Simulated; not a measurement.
Output of an unnamed-code run (abridged):

```
WARN basis.ecutwfc = 420 eV, the default
Pseudopotentials: kind: paw
Pseudopotential: O, paw, valence charge 6
Pseudopotential: Zr, paw, valence charge 12
Crystal: 6 atoms, lattice volume = 195.636 Å³
Basis set: ecut = 420 eV, 3817 PW (Γ), exchange–correlation on 48×72×216 points (8 copies of the dense FFT grid, shifted against one another)
Bands: 30, of which v1, the nominal top of the filled ones, is band 24 counted from 1 (23 counted from 0)
Symmetry: 8 space group operations
Space group: P4mm (ITA 99), of the structure as read, at distance tolerance 5.8e-5 Å
k-points: 21 of 121
Initial density: superposition of atomic densities (neutral atoms: chi_scale 0, normalization atom), corrected by the library's trained network
Initial wavefunctions: pseudopotential atomic-orbital guess
Eigensolver: davidson
Functional: x = pbe(κ = 0.804, μ = 0.2195149727645171), c = pbe(β = 0.06672455060314922)
SCF iter   1: F=—  HF=-10639.650787 eV  |F-HF|=—  |Δ(HF+E_count)|=         —  Δρ=5.93e-2  dr2=4.39e1  ethr=1.77e-3  ⟨swp⟩=7.5  Hψ=3150  notcnv=0
all-band conjugate gradients solve this SCF's bands
preconditioner: auto → LDOS
SCF iter   2: F=—  HF=-10639.388836 eV  |F-HF|=—  |Δ(HF+E_count)|=   2.62e-1  Δρ=5.54e-2  dr2=3.49e1  ethr=1.77e-3  ⟨swp⟩=3.0  Hψ=1220  notcnv=0  defer=10
SCF iter   3: F=—  HF=-10638.838442 eV  |F-HF|=—  |Δ(HF+E_count)|=   5.50e-1  Δρ=2.84e-2  dr2=8.29e0  ethr=1.77e-3  ⟨swp⟩=2.5  Hψ=904  notcnv=0
SCF iter   4: F=—  HF=-10638.615098 eV  |F-HF|=—  |Δ(HF+E_count)|=   2.23e-1  Δρ=1.60e-2  dr2=3.13e0  ethr=1.77e-3  ⟨swp⟩=2.0  Hψ=880  notcnv=0
SCF iter   5: F=—  HF=-10638.528737 eV  |F-HF|=—  |Δ(HF+E_count)|=   8.64e-2  Δρ=7.75e-3  dr2=4.68e-1  ethr=1.77e-3  ⟨swp⟩=1.7  Hψ=830  notcnv=0
SCF iter   6: F=—  HF=-10638.533308 eV  |F-HF|=—  |Δ(HF+E_count)|=   4.57e-3  Δρ=6.20e-3  dr2=5.63e-1  ethr=9.75e-4  ⟨swp⟩=2.0  Hψ=776  notcnv=0
SCF iter   7: F=—  HF=-10638.524473 eV  |F-HF|=—  |Δ(HF+E_count)|=   8.84e-3  Δρ=2.81e-3  dr2=1.09e-1  ethr=9.75e-4  ⟨swp⟩=1.0  Hψ=711  notcnv=0
SCF iter   8: F=—  HF=-10638.521774 eV  |F-HF|=—  |Δ(HF+E_count)|=   2.70e-3  Δρ=6.31e-4  dr2=5.73e-3  ethr=2.27e-4  ⟨swp⟩=2.0  Hψ=754  notcnv=0
SCF iter   9: F=—  HF=-10638.521197 eV  |F-HF|=—  |Δ(HF+E_count)|=   5.77e-4  Δρ=4.83e-4  dr2=3.00e-3  ethr=1.19e-5  ⟨swp⟩=1.9  Hψ=850  notcnv=0
SCF iter  10: F=—  HF=-10638.521147 eV  |F-HF|=—  |Δ(HF+E_count)|=   5.02e-5  Δρ=2.87e-4  dr2=1.11e-3  ethr=6.26e-6  ⟨swp⟩=1.4  Hψ=634  notcnv=0
SCF iter  11: F=—  HF=-10638.521116 eV  |F-HF|=—  |Δ(HF+E_count)|=   3.11e-5  Δρ=4.58e-5  dr2=1.28e-5  ethr=2.31e-6  ⟨swp⟩=1.6  Hψ=713  notcnv=0
SCF iter  12: F=—  HF=-10638.521242 eV  |F-HF|=—  |Δ(HF+E_count)|=   1.26e-4  Δρ=1.44e-5  dr2=1.77e-6  ethr=2.67e-8  ⟨swp⟩=1.9  Hψ=961  notcnv=0  defer=1
SCF iter  13: F=-10638.521242 eV  HF=-10638.521242 eV  |F-HF|=1.41e-9  |Δ(HF+E_count)|=   1.67e-7  Δρ=3.41e-6  dr2=3.75e-8  ethr=2.08e-10  ⟨swp⟩=7.1  Hψ=3072  notcnv=0
SCF 1 converged in 13 iterations: F = -10638.521242 eV  dr2 = 3.75e-8
SCF converged after 13 iterations
Free energy (F): -10638.521242 eV
Harris-Foulkes:  -10638.521242 eV  (|F-HF|=1.41e-9)
Internal energy: -10638.471879 eV  (E = F + TS)
E sigma→0 (E₀):  -10638.496560 eV
Entropy (-TS):   -0.049363 eV (-8.227 meV/atom)
Fermi energy:    0.163508 eV
--- Per-component energies (eV) ---
  E_band       = -733.240528
  E_kinetic    = 1359.494474
  E_local      = -22718.809524  (includes V_loc(G=0)·N_el)
  E_nonlocal   = 346.252199
  E_hartree    = 10666.794411
  E_xc         = -616.661055
  E_vxc        = -755.858770  (∫ρ·V_xc dr)
  E_paw        = -6535.890754  (= ΣΔE_a)
  E_vpaw       = -297.910108  (= ΣTr[D̂ρ^β])
  E_aug_tail   = 0.009543  (compensation charges beyond the density's cutoff)
  E_ewald      = 6860.338827
  E_smearing   = -0.049363  (= −TS)
  E_closure    = -0.000000  (closes the sum)
  Σ components = -10638.521242   (vs F -10638.521242, Δ=0.00e0)
--- Forces (eV/Å), atoms counted from 1 ---
  atom   1  O      0.00000000     0.00000000     1.12737139
  atom   2  O     -0.00000000     0.00000000     1.12737139
  atom   3  O      0.00000000     0.00000000     3.40382302
  atom   4  O     -0.00000000     0.00000000     3.40382302
  atom   5  Zr     0.00000000     0.00000000    -3.39917949
  atom   6  Zr     0.00000000     0.00000000    -5.66332249
  max |Σ_I F_I| component: 1.13e-4 eV/Å
--- Stress (GPa, compression-positive) ---
        0.547760       0.000000       0.000000
        0.000000       0.547760      -0.000000
        0.000000      -0.000000      -2.452109
  P = ⅓ Tr σ = -0.4522 GPa (-4.522 kbar)
  The stress holds the Pulay correction. Without it, at fixed plane waves, as pw.x and ABINIT print it: P = -0.6923 GPa
--- Band table (eV; the first three rows and the last of 21) ---
  k-point 0: bands = ["-50.1512", "-47.9970", "-28.3208", "-28.0333", "-28.0333", "-26.3333", "-25.9867", "-25.9867", "-19.1101", "-18.1597", "-16.3954", "-15.2433", "-6.2803", "-6.2803", "-6.2534", "-5.5030", "-3.3852", "-3.3852", "-2.0941", [...]
  k-point 1: bands = ["-50.1499", "-47.9952", "-28.3174", "-28.0585", "-28.0317", "-26.3227", "-26.0322", "-25.9849", "-19.0668", "-18.1598", "-16.3796", "-15.2693", "-6.3134", "-6.2377", "-6.0610", "-5.4733", "-3.4425", "-3.3653", "-2.1975", [...]
  k-point 2: bands = ["-50.1462", "-47.9905", "-28.3102", "-28.1233", "-28.0275", "-26.2943", "-26.1504", "-25.9803", "-18.9547", "-18.1729", "-16.3232", "-15.3389", "-6.2243", "-6.1108", "-5.7013", "-5.4057", "-3.6388", "-3.3149", "-2.3976", [...]
  k-point 20: bands = ["-50.1177", "-47.9534", "-28.3569", "-28.3541", "-28.1385", "-26.4726", "-26.4724", "-26.0663", "-18.2891", "-18.2733", "-15.6970", "-15.6679", "-6.7034", "-6.6532", "-4.2584", "-4.2549", "-3.5059", "-2.9644", "-2.7376", [...]
```

The structure:

```
CELL_PARAMETERS angstrom
      3.51686     0.00000     0.00000
     -3.51686     3.51686     0.00000
      0.00000     0.00000    15.81760
ATOMIC_POSITIONS crystal
  O  0.50000 0.50000 0.37932
  O  0.50000 0.00000 0.37932
  O  0.50000 0.00000 0.54023
  O  0.50000 0.50000 0.54023
  Zr 0.00000 0.00000 0.62068
  Zr 0.00000 0.50000 0.45977
```

Problem. What input produced this log?

Solution. Other spellings and defaults could give the same log, and not every line can be read from it. The input that was run (DFT, PBE, plane waves, default PAW files):

Unnamed-code input:
```yaml
# ZrO2
crystal:
  lattice:
    - [3.51685600, 0.00000000, 0.00000000]
    - [-3.51685600, 3.51685600, 0.00000000]
    - [0.00000000, 0.00000000, 15.81760000]
  atoms:
    - { symbol: O, position: [0.50000000, 0.50000000, 0.37932400] }
    - { symbol: O, position: [0.50000000, 0.00000000, 0.37932400] }
    - { symbol: O, position: [0.50000000, 0.00000000, 0.54022700] }
    - { symbol: O, position: [0.50000000, 0.50000000, 0.54022700] }
    - { symbol: Zr, position: [0.00000000, 0.00000000, 0.62067600] }
    - { symbol: Zr, position: [0.00000000, 0.50000000, 0.45977300] }
kpoints:
  mp_grid: { grid: [11, 11, 1] }
hamiltonian:
  xc: pbe
  pseudopotentials: { kind: paw }
scf:
  occupations: { method: fermi_dirac, width: 0.05 eV }
output:
  forces: true
  eigenvalues: true
  stress: true
```

The starting cell comes from a database of computed structures (which also holds hypothetical and non-ambient phases and stackings), without a prior relaxation at this level. The slab is cut from that crystal, and its faces are unrelaxed. Its lattice was rescaled in the plane by a random factor within 2.5 % of one. Spin polarisation is off, though cut faces can carry moments; the slab shows no gap. The two faces of this cut differ, and no dipole correction was used. Forces in this geometry exceed 1 eV/Å.

The unnamed code is a program for electronic structure.
